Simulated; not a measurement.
An input for (ZnS)6/(CdS)6 wurtzite (0001) superlattice on ZnS -3.0% (ZnS held in this type, which need not be the stable form):

Input:
```yaml
crystal:
  lattice:
    - [3.729574313, 0.0, 0.0]
    - [-1.864787156, 3.2299061, 0.0]
    - [0.0, 0.0, 41.690130076]
  atoms:
    - { symbol: Zn, position: [0.333333333, 0.666666667, 0.00189782] }
    - { symbol: S, position: [0.333333333, 0.666666667, 0.057637873] }
    - { symbol: Zn, position: [0.666666667, 0.333333333, 0.078837163] }
    - { symbol: S, position: [0.666666667, 0.333333333, 0.13461538] }
    - { symbol: Zn, position: [0.333333333, 0.666666667, 0.155824359] }
    - { symbol: S, position: [0.333333333, 0.666666667, 0.211602619] }
    - { symbol: Zn, position: [0.666666667, 0.333333333, 0.232814476] }
    - { symbol: S, position: [0.666666667, 0.333333333, 0.288593388] }
    - { symbol: Zn, position: [0.333333333, 0.666666667, 0.309810948] }
    - { symbol: S, position: [0.333333333, 0.666666667, 0.365602055] }
    - { symbol: Zn, position: [0.666666667, 0.333333333, 0.386687063] }
    - { symbol: S, position: [0.666666667, 0.333333333, 0.442149359] }
    - { symbol: Cd, position: [0.333333333, 0.666666667, 0.471795093] }
    - { symbol: S, position: [0.333333333, 0.666666667, 0.531694203] }
    - { symbol: Cd, position: [0.666666667, 0.333333333, 0.561500638] }
    - { symbol: S, position: [0.666666667, 0.333333333, 0.621407911] }
    - { symbol: Cd, position: [0.333333333, 0.666666667, 0.651213965] }
    - { symbol: S, position: [0.333333333, 0.666666667, 0.711120918] }
    - { symbol: Cd, position: [0.666666667, 0.333333333, 0.740924406] }
    - { symbol: S, position: [0.666666667, 0.333333333, 0.800832838] }
    - { symbol: Cd, position: [0.333333333, 0.666666667, 0.83063189] }
    - { symbol: S, position: [0.333333333, 0.666666667, 0.890551925] }
    - { symbol: Cd, position: [0.666666667, 0.333333333, 0.920377678] }
    - { symbol: S, position: [0.666666667, 0.333333333, 0.98062123] }
basis:
  ecutwfc: 500
  ecutrho_ratio: 4
  xc_grid: 4
kpoints:
  mp_grid: { grid: [9, 9, 1] }
hamiltonian:
  xc: r2scan
  dispersion: none
  pseudopotentials: { kind: paw }
scf:
  n_extra_bands: 20
  occupations: { method: fermi_dirac, width: 0.01 }
  convergence: { dr2_threshold: 0.000000001 }
output:
  eigenstates:
    kpoints:
      - [0, 0, 0]
      - [0, 0, 0.5]
      - [0.333333333333, 0.333333333333, 0]
      - [0.5, 0, 0]
    e_range: [-4, 6]
    localisation: true
  eigenvalues: true
```

Computed with r2SCAN (plane waves to 500 eV, PAW). Scalar-relativistic, without spin–orbit coupling. Its k-point mesh 9×9×1, Fermi–Dirac width 0.01 eV.

### Question
Write the closing report of this run, without the band table and long remarks, to eight decimals at most.

### Answer
```
SCF converged after 12 iterations
Free energy (F): -80452.079720 eV
Harris-Foulkes:  -80452.079720 eV  (|F-HF|=4.95e-10)
Internal energy: -80452.079720 eV  (E = F + TS)
E sigma→0 (E₀):  -80452.079720 eV
Fermi energy:    8.119507 eV
--- Per-component energies (eV) ---
  E_band       = -3046.637609
  E_kinetic    = 5111.969363
  E_local      = -45948.526673  (includes V_loc(G=0)·N_el)
  E_nonlocal   = 4257.942129
  E_hartree    = 21095.037848
  E_xc         = -2861.893145
  E_vxc        = -2940.529033  (∫ρ·V_xc dr)
  E_paw        = -43052.729457  (= ΣΔE_a)
  E_vpaw       = -5891.870429  (= ΣTr[D̂ρ^β])
  E_aug_tail   = -0.000301  (compensation charges beyond the density's cutoff)
  E_vtau       = 174.302255  (kinetic-family band-sum trace: ∫τ·v_τ [+ j·A + Jᵃ·Aᵃ] dr)
  E_ewald      = -19048.077947
  E_core_change = -5.801538  (= ΣΔE_core)
  E_smearing   = 0.000000  (= −TS)
  E_closure    = 0.000000  (closes the sum)
  Σ components = -80452.079720   (vs F -80452.079720, Δ=0.00e0)
```

Cost: roughly 2.9 core-minutes.
